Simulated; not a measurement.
**SrTiO3: biaxial strain +0.79 %, plane normal [001], relaxed out of plane**

The parent structure is SrTiO$_{3}$ in the cubic perovskite structure (space group Pm-3m, No. 221; a = 3.9365 Å). Axes: x, y, z lie along the cube axes.

Perturbation: biaxial strain +0.79 %, plane normal [001], relaxed out of plane (Cartesian); in-plane vectors clamped, the third vector and the atoms free.

Level of theory: PBE (PAW; 420 eV plane waves; no spin-orbit coupling), earlier PAW set. Γ-centred 8×8×8 mesh, Fermi–Dirac width 0.05 eV.

```tsv
quantity	base	changed	shift
volume per atom	12.20 Å³	12.33 Å³	+0.13 Å³
space group	Pm-3m (No. 221)	P4/mmm (No. 123)	–
shortest interatomic distance	1.968 Å	1.959 Å	-0.009 Å
energy relative to the base (free energy F)	0 meV/atom	+1.6 meV/atom	+1.6 meV/atom
pressure (mean of the normal stresses, compression positive)	0.01 GPa	-1.77 GPa	-1.78 GPa
band gap	1.85 eV	1.80 eV	-0.043 eV
gap character	–	indirect, A → Γ	–
out-of-plane strain	–	-0.48 %	–
mean in-plane stress (compression positive)	–	-2.7 GPa	–
```

No phonon test of stability was made. All final runs are without spin polarisation. Many cubic perovskites are stable only at high temperature; tilts and polar distortions were not tested. Labels are those of the standard path for the cell's own space group.
